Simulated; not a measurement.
# Point defect H interstitial in zinc-blende CdTe

Calculation: PBE, PAW (plane waves to 420 eV). The supercell holds 64 host sites (2×2×2 repeats of a cell of 8 atoms), with a 2×2×2 shifted k-point sampling for the final energies. Site at the start: void with 4Cd nearest. Finite-size correction: monopole term and site-potential alignment. Dielectric constants: PBE linear response of the host. Host gap at this level: 0.58 eV. These values are not converged in cell size to better than tenths of an eV. Levels are measured in PBE's own, too narrow, gap. Spin–orbit coupling is left out, which matters for these heavy elements. Each state is the lowest found from its start.

The name describes the start; the neighbours show where the atoms ended.

Charges with a result: +1, 0. Others weren't obtained, and one of them could lie lower, also by skipping a charge.

```tsv
charge	moment (μB)	largest move off a lattice site (Å)	neighbours of the last H atom of the defect at the end (Å)	image correction with alignment (eV)
+1	not spin-polarised	0.71	Te 1.69, Cd 2.34	0.13
0†	quenched	0.67	Te 1.70, Cd 2.26	0.00
```

† Not settled in this cell, so no level is given: charge 0: a level filled in part, carriers not clearly localised, level within 0.1 eV of a band edge or past it.

Starting moments that weren't kept: charge 0 began with 1 μB and ended with 0.0.

No other site or start that was run ended lower by more than 0.1 eV.

No usable result was obtained for charge −1.

Flagged in the runs: a strain field that reaches the edge of the cell.
